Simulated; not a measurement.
Functionals compared on the (110) surface of C49 TiSi2 in its 1x1 cell (cut with top plane Ti, bottom plane Ti), outermost plane spacing 0.50 Å in the ideal cut, in the program (plane waves, PAW). The structure was relaxed with PBE; the other rows are single points on it, each with its references at the same level. Cutoff 420 eV (500 eV for r2SCAN).

Model: 24-atom slab, Si16Ti8, 13.0 Å thick at the start, 11x6x1 mesh, Fermi-Dirac 0.1 eV, dipole correction, all atoms relaxed; symmetry of the start imposed; no spin, no spin-orbit, no U. These notes are the PBE run's.

```
functional  surface energy (J/m²)  work function of the top face (eV)         rough cost of the single point
----------  ---------------------  ----------------------------------  -------------------------------------
PBE                          1.83                                3.43                                      –
LDA                          2.20                                3.69        around 2.9 core-minutes (rough)
PBEsol                       2.09                                3.49            very roughly 3 core-minutes
RPBE                         1.66                                3.31               roughly 2.8 core-minutes
r2SCAN                       1.95                                3.40  about 5 core-minutes (a rough figure)
```

The program is a first-principles code.
